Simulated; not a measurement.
Reference: BeO (P6_3mc), PBE, rigid bands (plane waves, PAW, scalar-relativistic); axes and stresses refer to this cell.

```
BeO
1.0
    2.69285     0.00000     0.00000
   -1.34642     2.33207     0.00000
    0.00000     0.00000     4.37287
Be O
2 2
Cartesian
  0.00000   1.55472  -0.00597
  1.34642   0.77736   2.18047
  0.00000   1.55472   1.64579
  1.34642   0.77736   3.83223
```

The hole mass along x is 2.7 mₑ and the Seebeck coefficient, n-type 1e19 cm⁻³ comes out as -235 μV/K. The hole mass along z is 1.14 mₑ.

Problem. Change: biaxial stress in the c plane of 15 GPa (compression positive). What happens to hole mass along x, Seebeck coefficient, n-type 1e19 cm⁻³, hole mass along z?

Solution. hole mass along x shrinks to 1.73 mₑ; Seebeck coefficient, n-type 1e19 cm⁻³ grows in size to -243 μV/K; hole mass along z rises to 3.3 mₑ.

Masses are for dilute carriers at 300 K, harmonic means over directions unless an axis is named. Seebeck coefficients are for the stated density at 300 K, with one relaxation time for all states and whether or not that doping can be reached. Spin-orbit coupling is left out unless a row names it. Stresses and pressures are the targets of the relaxation.  The structure type is held under load, also where the real crystal would transform.
